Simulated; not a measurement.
# tetragonal MoSi2 (1 1 0) on silicon (0 0 1), P on 3 of 6 substrate sites at each interface (film strained to the substrate, started from cuts of the bulks and a machine-learned relaxation)

A periodic stack without vacuum, tetragonal MoSi2 (1 1 0) on silicon (0 0 1), P on 3 of 6 substrate sites at each interface (film strained to the substrate, started from cuts of the bulks and a machine-learned relaxation): substrate slab Si66P6, film Mo20Si40, surface cells [[2, 0], [2, 3]] and [[2, 1], [-1, 2]], film strained by -1.7 and +2.0 %, outermost planes Si/Si and MoSi/MoSi as cut, which need not be the usual terminations and can put a slab off its formula.

The start was prepared with a machine-learned potential, and the result is one local minimum, with the in-plane cell held and forces under 0.04 eV/Å; the film can end far from its bulk form.

Method: PBE (plane waves to 420 eV, PAW). No spin–orbit coupling; the runs are not spin-polarised; PBE gaps are too small against experiment. Its k-point mesh 4×3×1, Fermi–Dirac width 0.05 eV.

The interface area is 89.8 Å² and the period comes out as 26.00 Å. The gaps between the outermost planes at the two interfaces is 1.69 and 1.78 Å. The Mo–Si contacts across the interfaces within 1.22 times the sum of covalent radii is 7, mean 2.62 Å and the Mo–P contacts across the interfaces within 1.22 times the sum of covalent radii is 6, mean 2.52 Å. The Si–Si contacts across the interfaces within 1.22 times the sum of covalent radii is 6, mean 2.58 Å and the P–Si contacts across the interfaces within 1.22 times the sum of covalent radii is 3, mean 2.35 Å. The hole barrier (PBE) is 0.36 eV and the electron barrier (PBE) is 0.25 eV.

```xyz
132
Lattice="7.7357 -0.0001 0.0465 -3.8681 11.6034 0.0477 3.0597 0.4814 26.0270" Properties=species:S:1:pos:R:3 pbc="T T T"
Si     4.2926    11.5041     2.4907
Si     0.3508    11.4629     2.4660
Si     0.1936     3.9405     2.2932
Si     4.1069     3.8010     2.3974
Si     0.3717     7.9305     2.4726
Si     4.2320     7.9017     2.4968
P     -1.5342    10.9272     1.2138
Si     2.3589    10.9198     1.2010
Si     2.1936     4.0735     1.0076
P      5.9762     3.7990     1.0466
P      2.3265     8.5898     1.3180
Si    -1.5511     8.4192     1.1511
Si     6.1139     1.8951     5.0790
Si     2.2112     1.9157     5.0611
Si     6.1100     5.8440     5.1052
Si     2.2490     5.8110     5.0921
Si    -1.5924     9.6844     5.2993
Si     2.2866     9.6965     5.3322
Si     0.2982     1.9427     3.6260
Si     4.1634     1.8617     3.7195
Si     0.3252     5.8679     3.6863
Si     4.1785     5.8226     3.6969
Si     0.3717     9.6957     4.0047
Si     4.2168     9.6998     4.0058
Si     4.1557    11.6371     7.9845
Si     0.2948    11.6439     7.9441
Si     0.3008     3.8358     7.8132
Si     4.1722     3.8285     7.8186
Si     0.3106     7.6956     7.9146
Si     4.1707     7.7016     7.9296
Si    -1.6457    11.6537     6.5837
Si     2.2446    11.6572     6.6133
Si     2.2394     3.8447     6.4374
Si     6.1160     3.8561     6.4401
Si     2.2506     7.6930     6.5575
Si     6.1159     7.6967     6.5946
Si     6.0810     1.9266    10.7003
Si     2.2167     1.9224    10.6400
Si     6.0801     5.7176    10.5793
Si     2.2570     5.7391    10.6055
Si    -1.6628     9.6765    10.5914
Si     2.2118     9.6471    10.6405
Si     8.0175     1.9462     9.3161
Si     4.1667     1.9478     9.2860
Si     0.3166     5.7347     9.2323
Si     4.1641     5.7322     9.2167
Si     0.2892     9.6663     9.2522
Si     4.1448     9.6615     9.2773
Si     4.1420    11.5707    13.4711
Si     0.2664    11.5006    13.4398
Si     8.0258     3.9263    13.4022
Si     4.1329     3.8196    13.4458
Si     0.1940     7.6401    13.1895
Si     4.1925     7.7019    13.2970
Si    -1.6598    11.5684    12.0405
Si     2.2126    11.5393    12.0736
Si     2.2346     3.8410    12.0174
Si     6.0693     3.8806    12.0622
Si     2.2185     7.6827    11.9602
Si     6.0478     7.6758    11.8669
P      6.1994     1.9686    16.0569
Si     2.2371     1.7467    16.0412
Si     5.8472     5.7847    16.2334
P      2.0746     6.4566    15.9056
P      6.1282     9.2212    16.0922
Si     2.1943     8.9780    15.9489
Si     8.0695     1.9885    14.7032
Si     4.2493     1.8265    14.7804
Si     0.1378     5.8641    14.7332
Si     4.0051     5.8286    14.7228
Si     0.2570     9.4442    14.6601
Si     4.2085     9.5649    14.7726
Mo     5.6776     3.3295    18.0849
Mo     5.6640     7.7690    18.1209
Mo     1.7654     0.8839    18.2344
Mo     1.8269     5.5516    18.2323
Mo     1.7753    10.0835    18.2261
Mo     5.6469     0.8865    20.3541
Mo     5.6585     5.5081    20.4239
Mo     5.6478    10.1310    20.4103
Mo     1.7885     3.1773    20.3715
Mo     1.7826     7.8092    20.4356
Mo     1.7564    10.1486    22.6516
Mo     5.6255     3.1724    22.6968
Mo     5.6346     7.8240    22.6706
Mo     9.4925     0.8257    22.6952
Mo     1.7593     5.4800    22.7088
Mo     1.7610     7.8832    24.8717
Mo     5.6013     0.7867    24.8857
Mo     5.6279     5.5239    24.8509
Mo     5.6024    10.0781    24.9970
Mo     1.7480     3.1101    24.8884
Si     8.2760     3.2280    18.1554
Si     0.5074     7.8281    18.1949
Si     4.3537     0.8432    18.1304
Si     4.3448     5.5194    18.2349
Si     4.3455    10.1827    18.2030
Si     7.0582     5.5109    18.2703
Si    -0.7923    10.2781    17.9672
Si     3.0640     3.2580    18.0071
Si     3.0996     7.8371    18.2078
Si     6.9271     0.7331    17.8990
Si     8.2015     0.8684    20.4242
Si     0.5201     5.5071    20.4448
Si     0.4877    10.1316    20.3876
Si     4.3719     3.1807    20.3423
Si     4.3828     7.8238    20.4121
Si     6.9205     3.1781    20.3635
Si     6.9174     7.8295    20.4106
Si     3.0634     0.8594    20.3791
Si     3.0596     5.5011    20.4490
Si     3.0427    10.1451    20.4076
Si     4.3576    10.1335    22.7008
Si     8.2198     3.1699    22.7214
Si     0.4891     7.8130    22.6802
Si     4.3511     0.8480    22.6511
Si     4.3474     5.4912    22.6963
Si     6.9049     0.8446    22.6829
Si     6.9337     5.4898    22.7135
Si    -0.8444    10.1306    22.6640
Si     3.0548     3.1660    22.6965
Si     3.0520     7.8246    22.6932
Si     4.3424     7.7528    24.9600
Si     8.1888     0.8854    25.0126
Si     8.2504     5.6168    25.2744
Si     0.4361    10.1189    24.8670
Si     4.3544     3.1093    25.0579
Si     3.0347    10.1309    24.8771
Si     6.8872     3.1482    24.9417
Si     6.8999     7.7574    24.9466
Si     3.0219     0.8844    24.9251
Si     3.0500     5.5352    24.9335
```
